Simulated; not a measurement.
A structure of TiS2 on TaS2 (TaS2 trigonal-prismatic (1H); TiS2 octahedral (1T); facing atoms over hollows or bridges; layers strained to one cell) off equilibrium:

```yaml
crystal:
  lattice:
    - [3.31285, 0.00000, 0.00000]
    - [-1.65642, 2.86901, 0.00000]
    - [0.00000, 0.00000, 27.10000]
  atoms:
    - { symbol: S, position: [0.66667, 0.33333, 0.33210] }
    - { symbol: Ta, position: [0.33333, 0.66667, 0.39004] }
    - { symbol: S, position: [0.66667, 0.33333, 0.44797] }
    - { symbol: S, position: [0.00000, 0.00000, 0.56236] }
    - { symbol: Ti, position: [0.66667, 0.33333, 0.61513] }
    - { symbol: S, position: [0.33333, 0.66667, 0.66790] }
```

These are PBE+D3(BJ) (plane waves to 420 eV, PAW) values and carry that method's errors. Spin–orbit coupling is left out; the runs are not spin-polarised. Its k-point mesh 15×15×1, Fermi–Dirac width 0.05 eV. A dipole correction is on.

Question: What forces act on the atoms (eV/Å, in the order given)?

Answer: 
| atom | Fx | Fy | Fz |
|---|---|---|---|
| S1 | 0.000 | 0.000 | 0.038 |
| Ta2 | 0.000 | 0.000 | 0.117 |
| S3 | 0.000 | 0.000 | -0.068 |
| S4 | 0.000 | 0.000 | -0.351 |
| Ti5 | 0.000 | 0.000 | -0.057 |
| S6 | 0.000 | 0.000 | 0.321 |
